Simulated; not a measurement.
Substrate model: beta-cristobalite SiO2(100) with geminal silanols, 2x2 cell, lowest Si atoms H-capped and held; cell 10.3 x 10.3 Å; in-plane lattice constant set by hand; about 5 Å thick over the host's atoms, 20 atoms held. Level of theory: PBE-D3(BJ) (plane waves to 420 eV, PAW). k mesh 1 x 1 x 1. The slab states were run without spin polarisation. A thicker slab, a larger cell or a denser mesh can move such energies by a tenth of an eV or more. All energies are electronic energies at 0 K, without vibrations. Each state was relaxed from one prepared geometry.

One NH3 a cell is brought to the surface left by an earlier step (SiCl4 exchanges a ligand with a surface O-H group and HCl forms), after HCl has left. Relaxed result near the molecule:

```csv
atom,x (Å),y (Å),z (Å)
Si(3),5.782,5.407,5.609
O(36),1.482,10.296,6.621
H(37),1.459,10.340,7.646
O(44),4.003,11.115,6.701
H(45),3.080,10.790,6.503
H(47),6.457,9.633,7.316
O(50),5.157,5.520,7.124
Si(a0),4.638,6.557,8.234
Cl(a1),3.200,7.803,7.538
Cl(a3),3.932,5.502,9.829
Cl(a4),6.221,7.718,8.882
N(c0),1.803,10.485,9.239
H(c1),1.226,11.151,9.752
H(c2),1.779,9.597,9.740
H(c3),2.768,10.823,9.258
```

### Question
What is the adsorption energy against the free NH3 and the slab before, and how much of it is dispersion?

### Answer
-0.62 eV (negative: bound); the D3 term gives -0.13 eV of it. Its closest contacts to the rest of the cell: N(c0)...H(37) 1.64 Å, H(c3)...H(37) 2.13 Å, H(c2)...H(37) 2.25 Å.

The cristobalite slab is an idealised model of a hydroxylated silica surface, not a relaxed bulk phase.
